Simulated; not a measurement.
```yaml
crystal:
  lattice:
    - [0.06141, 3.59121, 3.59121]
    - [3.59121, 0.06141, 3.59121]
    - [3.65262, 3.65262, 0.00000]
  atoms:
    - { symbol: K, position: [0.00000, 0.00000, 0.00000] }
    - { symbol: I, position: [0.50000, 0.50000, 0.50000] }
```

No spin polarisation.

Level of theory: Kohn–Sham DFT with the PBE functional, run with PAW and 420 eV plane waves, spin-orbit coupling left out. Γ-centred 8×8×8 mesh, Fermi–Dirac width 0.05 eV.

What gap character does the calculation give?

Direct at Γ.

What pressure (mean of the normal stresses, compression positive) does the calculation give?

0.00 GPa.

What band gap does the calculation give?

3.81 eV.

Estimate the electron mass.

0.34 mₑ (at Γ).

With I present, leaving out spin-orbit coupling can change the band edges. The cells carry an imposed strain or load. Masses are band curvatures over ±0.01 Å⁻¹ around the edge. No phonon test of stability was made. The cell was made from KI in the rock salt structure (space group Fm-3m, No. 225) by this change: tensor shear ε_xy = +1.71 %.
